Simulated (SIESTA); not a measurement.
## Short convergence ladders for ZrO2 (cubic fluorite type, with Zr moved off its site, which lowers the symmetry to I4mm; 3 atoms in the cell)

```
CELL_PARAMETERS angstrom
      0.00000     2.55773     2.55773
      2.55773     0.00000     2.55773
      2.55773     2.55773     0.00000
ATOMIC_POSITIONS crystal
  Zr 0.00977 0.00977 0.99023
  O  0.25000 0.25000 0.25000
  O  0.75000 0.75000 0.75000
```

Base method: GGA PBE, numerical atomic orbitals DZP, PseudoDojo PBE standard norm-conserving potentials (rewritten from UPF to PSML) in SIESTA.

Base settings: XC.functional = GGA; XC.authors = PBE; potentials = PseudoDojo PBE standard; PAO.BasisSize = DZP; PAO.EnergyShift = 0.005 Ry; MeshCutoff = 400 Ry; kgrid.MonkhorstPack = 3 3 3; OccupationFunction = FD; ElectronicTemperature = 0.01 eV; MaxSCFIterations = 150.

**The real-space mesh cutoff**

The second cell is the first with its lattice scaled by 0.98.

The k-mesh stays at the base's, so the ladder's end is converged at best in this setting alone.

Only quantities that move along the ladder and can be compared are tabulated; the gap is left out on so coarse a mesh.

```tsv
MeshCutoff	free energy less the last step's (meV/atom)	energy of the compressed cell less the first (meV/atom)	pressure (GPa)
180 Ry (183 Ry used)	0.43	54.59	4.72
280 Ry (285 Ry used)	1.58	54.73	5.15
340 Ry (411 Ry used)	0.95	54.91	4.84
600 Ry (730 Ry used)	0.16	54.46	4.68
800 Ry (924 Ry used)	0.00	54.53	4.67
```

Coarsest MeshCutoff that holds the free energy within 0.5 meV/atom of the last step, with all finer ones: 600 Ry (730 Ry used); the step before is off by 0.95 meV/atom.

Coarsest MeshCutoff that holds the pressure within 0.2 GPa of the last step, with all finer ones: 340 Ry (411 Ry used); the step before is off by 0.48 GPa.

The energy difference between the two cells stays within 1 meV/atom of the last step's from 180 Ry on, the total only from 340 Ry on: much of the error is common to both cells and cancels.

**The setting basis size**

Level: DFT, GGA PBE, numerical atomic orbitals from SZ to TZP, PseudoDojo PBE standard norm-conserving potentials (rewritten from UPF to PSML).

Moved along: PAO.BasisSize.

The second cell is the first with its lattice scaled by 0.98.

The k-mesh stays at the base's, so the ladder's end is converged at best in this setting alone.

The sets are ordered by size and need not be nested.

Only quantities that move along the ladder and can be compared are tabulated; the gap is left out on so coarse a mesh.

| basis (functions) | energy of the compressed cell less the first (meV/atom) | pressure (GPa) | largest difference of a force vector from the last step's (eV/Å) |
|---|---|---|---|
| SZ (18) | 32.79 | -0.64 | 0.112 |
| SZP (31) | 71.29 | 8.68 | 0.021 |
| DZ (32) | 45.86 | 2.31 | 0.081 |
| DZP (45) | 54.91 | 4.84 | 0.062 |
| TZP (59) | 44.47 | 2.59 | 0.000 |

Coarsest basis (functions) that holds the forces within 0.02 eV/Å: not settled: the last two steps still differ by 0.062 eV/Å, over half the tolerance, so the ladder does not show it.

Coarsest basis (functions) that holds the pressure within 1 GPa: not settled: the last two steps still differ by 2.2 GPa, over half the tolerance, so the ladder does not show it.

Coarsest basis (functions) that holds the energy of the compressed cell less the first within 2 meV/atom: not settled: the last two steps still differ by 10 meV/atom, over half the tolerance, so the ladder does not show it.

On the base run: the starting cell has typed, rounded lattice constants, without a prior relaxation at this level. Its lattice was rescaled by up to half a per cent. One atom was moved a little off its site on purpose. Values carry the incompleteness of an atom-centred basis. In the base run, with a pressure of about 5 GPa the cell is away from its equilibrium volume at this level.

Left out of this page: 1 run of the series failed or unconverged.
